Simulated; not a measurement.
Base system: Be$_{2}$C (space group Fm-3m, No. 225; a = 4.3106 Å). Axes: x, y, z lie along the cube axes.

Calculations: PBEsol (PAW; 420 eV plane waves; without spin-orbit coupling).

Before the change:

| Item | Result |
|---|---|
| Valley order | X along ⟨100⟩ 1.08 eV |
| Smallest direct gap | 4.12 eV |
| Valence-band top at Γ | 0.00, 0.00, 0.00 eV |

One thing is altered: tensor shear ε_xy = +1.43 % (engineering shear γ = 0.0286); the atoms relax in the strained cell.

Estimate the effect on the stress, valley order, smallest direct gap and valence-band top at Γ.

The stress (xx, yy, zz, yz, xz, xy; compression positive) amounts to (0.27, 0.27, 0.12, 0.00, 0.00, -6.05) GPa; the valley order (the lowest conduction-band minima on the path, energy above the VBM, named in the base's zone) changes from X along ⟨100⟩ 1.08 eV to X along [001] 0.99 eV; X along [100] 1.02 eV; the smallest direct gap falls by 0.36 eV, from 4.12 eV to 3.76 eV; the valence-band top at Γ (three highest levels, from the VBM) changes from 0.00, 0.00, 0.00 eV to 0.00, -0.06, -0.11 eV.

No phonon test of stability was made.
